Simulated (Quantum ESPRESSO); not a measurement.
Troubleshooting Quantum ESPRESSO: a failed run on BaSn₅ (P6/mmm, 6 atoms in the cell). The aim is a self-consistent single point with DFT, PBEsol, plane waves, GBRV 1.5 ultrasoft (PBESOL) pseudopotentials.

Cell that was meant: a = 5.3874 Å, b = 5.3874 Å, c = 7.3131 Å, α = 90.00°, β = 90.00°, γ = 120.00°.

Part of the input:

```fortran
  occupations = 'smearing'
  smearing = 'mp'
  degauss = 0.019992
  mixing_beta = 0.7
/
&ELECTRONS
  conv_thr = 1.0e-11
/
ATOMIC_SPECIES
Ba   137.3270  ba_pbesol_v1.uspp.F.UPF
Sn   118.7100  sn_pbesol_v1.4.uspp.F.UPF
```

Log, with long lists cut:

```
     This program is part of the open-source Quantum ESPRESSO suite
     for quantum simulation of materials; please cite

 %%%%%%%%%%%%%%%%%%%%%%%%%%%%%%%%%%%%%%%%%%%%%%%%%%%%%%%%%%%%%%%%%%%%%%%%%%%%%%
     Error in routine  read_namelists (1):
      bad line in namelist &system: "  mixing_beta = 0.7" (error could be in the previous line)
 %%%%%%%%%%%%%%%%%%%%%%%%%%%%%%%%%%%%%%%%%%%%%%%%%%%%%%%%%%%%%%%%%%%%%%%%%%%%%%

     stopping ...
```

Read the log: what does the program object to, and what is the fix?

The fault is a keyword in the wrong namelist. Each namelist knows its own keys alone. To fix it, move `mixing_beta` from `&SYSTEM` to `&ELECTRONS`. The program stopped before any SCF iteration.

The sound input it was made from differs as follows (other fixes are possible):
```diff
   degauss = 0.019992
-  mixing_beta = 0.7
 /
 &ELECTRONS
   conv_thr = 1.0e-11
+  mixing_beta = 0.7
 /
```

With that input, the run converged in 13 iterations: free energy E − TS -11767.0503 eV; Fermi level (on the code's own zero) 10.02 eV; pressure -2.02 GPa; largest force (vector length) 0.179 eV/Å (DFT, PBEsol, plane waves, GBRV 1.5 ultrasoft (PBESOL) pseudopotentials).

On the sound input: the starting cell comes from a database of computed structures (which also holds hypothetical and non-ambient phases and stackings), without a prior relaxation at this level.
